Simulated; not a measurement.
A 53-atom cell of W vacancy + Ti on the W site in bcc W, charge 0, off equilibrium (a step of a relaxation). All values below come from PBE, PAW (plane waves to 420 eV). 4×4×4 shifted k-points, no spin polarisation. The relaxation began from host sites. No random moves were made, so the site's symmetry is held.

```
53
Lattice="9.553 0.000 0.000 0.000 9.553 0.000 0.000 0.000 9.553" Properties=species:S:1:pos:R:3 pbc="T T T"
Ti     1.592     1.592     1.592
W      0.000     0.000     3.184
W      1.592     1.592     4.776
W      0.000     0.000     6.369
W      1.592     1.592     7.961
W      0.000     3.184     0.000
W      1.592     4.776     1.592
W      0.000     3.184     3.184
W      1.592     4.776     4.776
W      0.000     3.184     6.369
W      1.592     4.776     7.961
W      0.000     6.369     0.000
W      1.592     7.961     1.592
W      0.000     6.369     3.184
W      1.592     7.961     4.776
W      0.000     6.369     6.369
W      1.592     7.961     7.961
W      3.184     0.000     0.000
W      4.776     1.592     1.592
W      3.184     0.000     3.184
W      4.776     1.592     4.776
W      3.184     0.000     6.369
W      4.776     1.592     7.961
W      3.184     3.184     0.000
W      4.776     4.776     1.592
W      3.184     3.184     3.184
W      4.776     4.776     4.776
W      3.184     3.184     6.369
W      4.776     4.776     7.961
W      3.184     6.369     0.000
W      4.776     7.961     1.592
W      3.184     6.369     3.184
W      4.776     7.961     4.776
W      3.184     6.369     6.369
W      4.776     7.961     7.961
W      6.369     0.000     0.000
W      7.961     1.592     1.592
W      6.369     0.000     3.184
W      7.961     1.592     4.776
W      6.369     0.000     6.369
W      7.961     1.592     7.961
W      6.369     3.184     0.000
W      7.961     4.776     1.592
W      6.369     3.184     3.184
W      7.961     4.776     4.776
W      6.369     3.184     6.369
W      7.961     4.776     7.961
W      6.369     6.369     0.000
W      7.961     7.961     1.592
W      6.369     6.369     3.184
W      7.961     7.961     4.776
W      6.369     6.369     6.369
W      7.961     7.961     7.961
```

**Question.** Which atoms (counted from 1) feel the largest forces, and how much energy is released by the end of this relaxation?

**Answer.** 
```csv
atom,Fx,Fy,Fz,size (eV/Å)
Ti1,-0.41,-0.41,-0.41,0.72
W4,0.00,0.00,0.49,0.49
W12,0.00,0.49,0.00,0.49
W36,0.49,0.00,0.00,0.49
W49,0.27,0.27,-0.27,0.47
W41,0.27,-0.27,0.27,0.47
W17,-0.27,0.27,0.27,0.47
```
Relaxation lowers the energy by 0.12 eV.
